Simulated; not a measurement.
We look at the energy change on adding H to slab B from H2 (gas). Reaction: cell B + 1/2 H2 (gas) → cell A. The sign is products less reactants.

Cell A: a slab of W (bcc, Im-3m) cut along (110), 8 atoms, oblique cell of 3.18 × 2.76 Å (7.2 Å²), symmetry Cm, 14.5 Å thick under 16 Å of vacuum, in-plane vectors held at the crystal's; planes from bottom to top: W × 7 | H, its two faces unlike (dipole correction applied); added, foreign or displaced atoms, above the top plane: H bound to 3 W at 1.90–2.05 Å; against B it holds H more, on a cell with one atom a plane; spin state with PBE: run without spin, k-point mesh 18×20×1.
```
W7H
1.0
    3.18370     0.00000     0.00000
    1.59185     2.25122     0.00000
    0.00000     0.00000    30.46560
W H
7 1
Direct
  0.00005   0.99985   0.26444
  0.50021   0.99958   0.33565
  0.00011   0.99978   0.40981
  0.49996   0.00010   0.48372
  0.00064   0.99871   0.55766
  0.50267   0.99472   0.63164
  0.01272   0.97447   0.70427
  0.35864   0.28279   0.74012
```

Cell B: a slab of W (bcc, Im-3m) cut along (110), 7 atoms, oblique cell of 3.18 × 2.76 Å (7.2 Å²), symmetry Cmmm, 13.4 Å thick under 16 Å of vacuum, in-plane vectors held at the crystal's; planes from bottom to top: W × 7; all atoms within 0.5 Å of the crystal's sites, so no reconstruction; spin state with PBE: run without spin, k-point mesh 18×20×1.
```xyz
7
Lattice="3.1837 0.0000 0.0000 1.5919 2.2512 0.0000 0.0000 0.0000 29.5073" Properties=species:S:1:pos:R:3 pbc="T T T"
W      0.0000     0.0000     8.0742
W      1.5919     0.0000    10.2443
W      0.0000     0.0000    12.5024
W      1.5919     0.0000    14.7537
W      0.0000     0.0000    17.0049
W      1.5919     0.0000    19.2630
W      0.0000     0.0000    21.4331
```

Reference: an isolated H2 molecule (singlet) in a box of 11 × 11 × 13 Å.

Plane-wave PAW calculations with the program, its default PAW set, cutoff 420 eV, 500 eV for r2SCAN. The structures are at rest with PBE, within the held lattices; other levels are single points on them. Neutral cells; Fermi-Dirac smearing of at most 0.10 eV in the solids, energies taken to zero width. The lattices are those relaxed with PBE, so at other levels the solids can be strained, which adds to the spread. A dispersion term (D3(BJ), or D4 for r2SCAN) was computed beside these levels and is taken off wherever the name lacks it. Static lattices, no vibrational contributions. Cells are local rest points, mostly with their start's symmetry. The runs are scalar-relativistic, without spin-orbit coupling. No correction for cell size. Cell A has symmetry Cm and got no random move, so less symmetric positions, which may lie lower, weren't tried.

Task: Give the value at the level r2SCAN.

Result: -0.80 eV, for cell B + 1/2 H2 (gas) → cell A.

Task: How does the value move with the functional?

Result: 
```
Method  value (eV)  less r2SCAN
------  ----------  -----------
PBE          -0.72         0.08
```

The levels span 0.08 eV, from r2SCAN (-0.80) to PBE (-0.72).
